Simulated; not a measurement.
SrMg: pressure series

The parent structure is SrMg in the CsCl type structure (space group Pm-3m, No. 221; a = 4.197 Å).

Cell and atoms are relaxed at each pressure.

All numbers come from an electronic-structure code, r2SCAN, PAW, cutoff 500 eV, no SOC.

```json
[
 {"P (GPa)": "-2.00", "V (Å³/atom)": "41.759"},
 {"P (GPa)": "-1.00", "V (Å³/atom)": "39.008"},
 {"P (GPa)": "1.80", "V (Å³/atom)": "34.250"},
 {"P (GPa)": "4.20", "V (Å³/atom)": "31.669"},
 {"P (GPa)": "9.00", "V (Å³/atom)": "28.211"},
 {"P (GPa)": "17.99", "V (Å³/atom)": "24.283"},
 {"P (GPa)": "30.00", "V (Å³/atom)": "21.197"},
 {"P (GPa)": "45.00", "V (Å³/atom)": "18.718"},
 {"P (GPa)": "60.00", "V (Å³/atom)": "16.917"}
]
```

A third-order Birch–Murnaghan fit to these points gives V₀ = 36.93 Å³/atom, B₀ = 21 GPa and B₀′ = 3.5. At pressure 60 GPa the volume is 45.8 % of V₀.

Load acts through the strain it causes; cell and atoms are relaxed under it. Stability against distortions was not tested. No other phases were tried under pressure.
